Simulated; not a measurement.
# LiOsO₃ (space group R3c, No. 161; a cell from a computed database, its experimental status unchecked)

```cif
data_Li2O6Os2
_chemical_formula_sum 'Li2 Os2 O6'
_space_group_name_H-M_alt 'P 1'
_space_group_IT_number 1
_cell_length_a 5.27715
_cell_length_b 5.27715
_cell_length_c 5.27715
_cell_angle_alpha 56.921
_cell_angle_beta 56.921
_cell_angle_gamma 56.921
loop_
_space_group_symop_operation_xyz
  'x, y, z'
loop_
_atom_site_label
_atom_site_type_symbol
_atom_site_fract_x
_atom_site_fract_y
_atom_site_fract_z
_atom_site_occupancy
Li1 Li 0.71501 0.71501 0.71501 1
Li2 Li 0.21501 0.21501 0.21501 1
Os1 Os 0.50002 0.50002 0.50002 1
Os2 Os 0.00002 0.00002 0.00002 1
O1 O 0.38073 0.12075 0.75566 1
O2 O 0.75566 0.38073 0.12075 1
O3 O 0.12075 0.75566 0.38073 1
O4 O 0.25566 0.62075 0.88073 1
O5 O 0.88073 0.25566 0.62075 1
O6 O 0.62075 0.88073 0.25566 1
```

All numbers come from PBEsol (PAW; 420 eV plane waves; scalar-relativistic without spin-orbit coupling). Γ-centred 11×11×11 mesh, Fermi–Dirac width 0.05 eV.

| Quantity | Value |
|---|---|
| Volume per atom | 9.65 Å³ |
| Density | 8.43 g/cm³ |
| Band gap | zero |
| Total energy | -2627.198 eV/atom (σ→0; compares only within this code and set-up) |

With Os present, leaving out spin-orbit coupling can change the band edges. Stability against distortions to lower symmetry was not tested. Starting moments died away, wholly or in part, for the base; another magnetic solution may exist. No Hubbard U is applied, and correlation can decide whether such a compound is a metal. All final runs are without spin polarisation.
